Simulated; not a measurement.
Base system: black phosphorus, P (space group Cmce, No. 64; a = 3.351 Å, b = 9.888 Å, c = 3.819 Å; layered, stacked along the Cartesian y axis; relaxed with 0.1 eV smearing). This level contracts the cell far too much, mainly along c (the relaxation began at c = 4.376 Å), and makes it a metal, whereas real black phosphorus is a semiconductor. The response below is that of this contracted, metallic cell. Axes: x, y, z lie along a, b, c of the conventional cell.

Computed with PBEsol-D3(BJ)/PAW, no spin-orbit coupling, earlier PAW set.

Now apply this change: the cell is compressed by 1.34 % along y with no lateral relaxation, atoms relaxed at fixed cell.

### Question
Predict the new largest internal atomic displacement and stress.

### Answer
The largest internal atomic displacement amounts to 0.011 Å; the stress (xx, yy, zz, yz, xz, xy; compression positive) is (0.4, 1.6, 0.1, 0.0, 0.0, 0.0) GPa.

The cells carry an imposed strain or load. No phonon test of stability was made.
